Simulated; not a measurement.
A structure of (SrTe)6/(NaI)6 rock salt (001) superlattice on NaI off equilibrium:

```yaml
crystal:
  lattice:
    - [4.61741, 0.00000, 0.00000]
    - [0.00000, 4.61741, 0.00000]
    - [0.00000, 0.00000, 40.14900]
  atoms:
    - { symbol: Sr, position: [0.00000, 0.00000, 0.00000] }
    - { symbol: Te, position: [0.50000, 0.50000, 0.00000] }
    - { symbol: Sr, position: [0.50000, 0.50000, 0.08534] }
    - { symbol: Te, position: [0.00000, 0.00000, 0.08534] }
    - { symbol: Sr, position: [0.00000, 0.00000, 0.17069] }
    - { symbol: Te, position: [0.50000, 0.50000, 0.17069] }
    - { symbol: Sr, position: [0.50000, 0.50000, 0.25603] }
    - { symbol: Te, position: [0.00000, 0.00000, 0.25603] }
    - { symbol: Sr, position: [0.00000, 0.00000, 0.34138] }
    - { symbol: Te, position: [0.50000, 0.50000, 0.34138] }
    - { symbol: Sr, position: [0.50000, 0.50000, 0.42672] }
    - { symbol: Te, position: [0.00000, 0.00000, 0.42672] }
    - { symbol: Na, position: [0.00000, 0.00000, 0.51006] }
    - { symbol: I, position: [0.50000, 0.50000, 0.51006] }
    - { symbol: Na, position: [0.50000, 0.50000, 0.59138] }
    - { symbol: I, position: [0.00000, 0.00000, 0.59138] }
    - { symbol: Na, position: [0.00000, 0.00000, 0.67270] }
    - { symbol: I, position: [0.50000, 0.50000, 0.67270] }
    - { symbol: Na, position: [0.50000, 0.50000, 0.75402] }
    - { symbol: I, position: [0.00000, 0.00000, 0.75402] }
    - { symbol: Na, position: [0.00000, 0.00000, 0.83534] }
    - { symbol: I, position: [0.50000, 0.50000, 0.83534] }
    - { symbol: Na, position: [0.50000, 0.50000, 0.91667] }
    - { symbol: I, position: [0.00000, 0.00000, 0.91667] }
```

Level of theory: PBE (plane waves to 420 eV, PAW). Spin–orbit coupling is left out. Its k-point mesh 5×5×1, Fermi–Dirac width 0.01 eV.

Task: What forces act on the atoms (eV/Å, in the order given), and what is the pressure?

Result: 
| atom | Fx | Fy | Fz |
|---|---|---|---|
| Sr1 | 0.000 | 0.000 | 0.282 |
| Te2 | 0.000 | 0.000 | -0.115 |
| Sr3 | 0.000 | 0.000 | -0.007 |
| Te4 | 0.000 | 0.000 | -0.011 |
| Sr5 | 0.000 | 0.000 | 0.000 |
| Te6 | 0.000 | 0.000 | 0.001 |
| Sr7 | 0.000 | 0.000 | 0.000 |
| Te8 | 0.000 | 0.000 | -0.001 |
| Sr9 | 0.000 | 0.000 | 0.007 |
| Te10 | 0.000 | 0.000 | 0.011 |
| Sr11 | 0.000 | 0.000 | -0.282 |
| Te12 | 0.000 | 0.000 | 0.115 |
| Na13 | 0.000 | 0.000 | -0.170 |
| I14 | 0.000 | 0.000 | 0.208 |
| Na15 | 0.000 | 0.000 | 0.007 |
| I16 | 0.000 | 0.000 | 0.003 |
| Na17 | 0.000 | 0.000 | 0.000 |
| I18 | 0.000 | 0.000 | 0.000 |
| Na19 | 0.000 | 0.000 | 0.000 |
| I20 | 0.000 | 0.000 | 0.000 |
| Na21 | 0.000 | 0.000 | -0.007 |
| I22 | 0.000 | 0.000 | -0.003 |
| Na23 | 0.000 | 0.000 | 0.170 |
| I24 | 0.000 | 0.000 | -0.208 |

Pressure: 0.80 GPa.
